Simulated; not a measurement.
Start from an 8-atom supercell of CdO in the rock salt structure (space group Fm-3m, No. 225; a = 4.768 Å) at its relaxed geometry.

(Cell as relaxed with PBE.)

Levels (PAW, earlier PAW set): PBE (420 eV, no spin-orbit coupling); PBEsol (420 eV, scalar-relativistic without spin-orbit coupling).

Each level relaxes its own structure.

Perturbation: a neutral Si on a Cd site, atoms relaxed at fixed cell, starting from a slightly rattled geometry.

```csv
quantity,PBE,PBEsol
pressure,1.3 GPa,(withheld)
largest displacement of a host atom from its site in the perfect cell,0.60 Å,(withheld)
shift of the substituted atom off its lattice site,0.19 Å,(withheld)
```

Q: Given the PBE results, estimate those of PBEsol.

A: 
- pressure, PBEsol: 1.0 GPa
- largest displacement of a host atom from its site in the perfect cell, PBEsol: 0.57 Å
- shift of the substituted atom off its lattice site, PBEsol: 0.17 Å

PBE's pressure lies 0.38 GPa above PBEsol's; PBE's largest displacement of a host atom from its site in the perfect cell lies 0.03 Å above PBEsol's. Neither level is exact; PBEsol is the comparison here, not a measurement.

In so small a cell the defect repeats every few ångströms: this is an ordered compound, not a dilute defect. All final runs are without spin polarisation.
